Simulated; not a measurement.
Results of r²SCAN (PAW) for antifluorite Be2C.

Run with plane-wave cutoff 600 eV, 14×14×14 k mesh, scalar-relativistic PAW data made under PBE.

Computed at the level's own relaxed cell.

Elastic tensor (GPa, Voigt notation, ions relaxed):

```
  605.9     7.4     7.4     0.0     0.0     0.0
    7.4   605.9     7.4     0.0     0.0     0.0
    7.4     7.4   605.9     0.0     0.0     0.0
    0.0     0.0     0.0   210.9     0.0     0.0
    0.0     0.0     0.0     0.0   210.9     0.0
    0.0     0.0     0.0     0.0     0.0   210.9
```

Worked from these constants: the tetragonal shear constant is C′ = (C11 − C12)/2 = 299.2 GPa against C44 = 210.9 GPa, so the C44 shear is the softer. The Zener ratio C44/C′ is 0.70 (1 for an isotropic solid), and the Cauchy pressure C12 − C44 is -203.5 GPa. With C11 + 2C12 = 620.7 GPa all three Born conditions hold; they don't test modes at the zone boundary.

Computed values are for the static lattice.
